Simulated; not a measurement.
Unnamed-code run on SiO₂ (P3_121, 9 atoms in the cell): self-consistent single point.

Level of theory: HSE06, PAW files made with PBE (plane waves; the unnamed code).

```yaml
crystal:
  lattice:
    - [4.89875, 0.00000, 0.00000]
    - [-2.44937, 4.24244, 0.00000]
    - [0.00000, 0.00000, 5.41338]
  atoms:
    - { symbol: Si, position: [0.53109, 0.53109, 0.00000] }
    - { symbol: Si, position: [0.46891, 0.00000, 0.33333] }
    - { symbol: Si, position: [0.00000, 0.46891, 0.66667] }
    - { symbol: O, position: [0.26922, 0.41339, 0.78489] }
    - { symbol: O, position: [0.58661, 0.85583, 0.11822] }
    - { symbol: O, position: [0.14417, 0.73078, 0.45156] }
    - { symbol: O, position: [0.41339, 0.26922, 0.21511] }
    - { symbol: O, position: [0.85583, 0.58661, 0.88178] }
    - { symbol: O, position: [0.73078, 0.14417, 0.54844] }
```

Reference input (self-consistent single point, DFT, HSE06, plane waves, PAW files made with PBE): basis.ecutwfc = 30.9 Ry; kpoints.mp_grid.grid = 4 4 3; hamiltonian.xc = hse06; hamiltonian.pseudopotentials = {kind: paw} (the program's default PAW files); scf.occupations.method = fixed. This run's input differs from it in these lines:

Unnamed-code input:
```diff
@@ -16,3 +16,3 @@
 basis:
-  ecutwfc: 30.9 Ry
+  ecutwfc: 35.6 Ry
 kpoints:
```

Output (repeated stretches shortened):

```
   [... inner SCF lines left out ...]
SCF 1 stopped early in 5 iterations: F = -5322.166776 eV  dr2 = 1.76e-3
Functional: x = pbe(κ = 0.804, μ = 0.2195149727645171) + 0.25 (exact − pbe) at short range (hse, ω = 0.20786987370883472 Å⁻¹), c = pbe(β = 0.06672455060314922); HSE06 as pw.x's `hse` composes it (authors' and Libxc's form: `xc: wpbeh`)
Exchange kernel: α = 0.2500, screened, ω = 0.2079 Å⁻¹, Wigner–Seitz truncation, v(0) = 1041.4264 eV·Å³, q-mesh 4×4×3, nearest image of the exchange supercell L = 16.24 Å, pair-density grid 24×24×27, without the augmentation charges, whose exchange [...]
SCF 2 stopped early in 6 iterations: F = -5323.273821 eV  dr2 = 1.33e-6
hybrid outer 1: dexx = +1.604e-2 eV, tail = 2.92e-5 eV
Exchange kernel: α = 0.2500, screened, ω = 0.2079 Å⁻¹, Wigner–Seitz truncation, v(0) = 1041.4264 eV·Å³, q-mesh 4×4×3, nearest image of the exchange supercell L = 16.24 Å, pair-density grid 24×24×27, without the augmentation charges, whose exchange [...]
SCF 3 converged in 5 iterations: F = -5323.273997 eV  dr2 = 8.80e-10
hybrid outer 2: dexx = +2.714e-7 eV, tail = 8.94e-9 eV, Δε = 9.78e-4 eV (about 2.05e-5 eV left of the loop's levels), ΔF = 1.37e-3 eV/Å (tail 2.29e-4)
hybrid SCF converged: 2 outer / 11 inner (+5 warm-up), last move |dexx| = 2.71e-7 eV, tail = 8.94e-9 eV
Stability not checked (fock_operator)
Free energy (F): -5323.273997 eV
Frozen-core exchange: fock
Internal energy: -5323.273997 eV  (E = F + TS)
E sigma→0 (E₀):  -5323.273997 eV
Fermi energy:    1.193079 eV
--- Forces (eV/Å), atoms counted from 1 ---
  atom   1  Si    -0.00429959    -0.00744711     0.00000000
  atom   2  Si     0.00859918    -0.00000000     0.00000000
  atom   3  Si    -0.00429959     0.00744711    -0.00000000
  atom   4  O      0.01808319    -0.05046643    -0.02959977
   [... lines left out ...]
  atom   9  O      0.03466361    -0.04089373     0.02959977
--- Stress (GPa, compression-positive) ---
        2.368700       0.000000       0.000000
        0.000000       2.368700       0.000000
        0.000000       0.000000       2.054318
  P = ⅓ Tr σ = 2.2639 GPa (22.639 kbar)
  The stress holds the Pulay correction. Without it, at fixed plane waves, as pw.x and ABINIT print it: P = 2.2188 GPa
```

The run converged, with 16 iterations in all over 3 SCF loops. Against the reference run the free energy falls by 1.3 meV/atom, the pressure hardly changes (2.27 to 2.26 GPa), the largest force moves little (0.062 to 0.061 eV/Å) and the gap on the mesh stays at 7.887 eV.

The starting cell comes from a database of computed structures (which also holds hypothetical and non-ambient phases and stackings), without a prior relaxation at this level. Its lattice was rescaled by a random factor within 2.5 % of one. The unnamed code's pressure includes its estimate of the finite-basis (Pulay) stress.

Cost on one core of a shared machine: roughly 40 s.
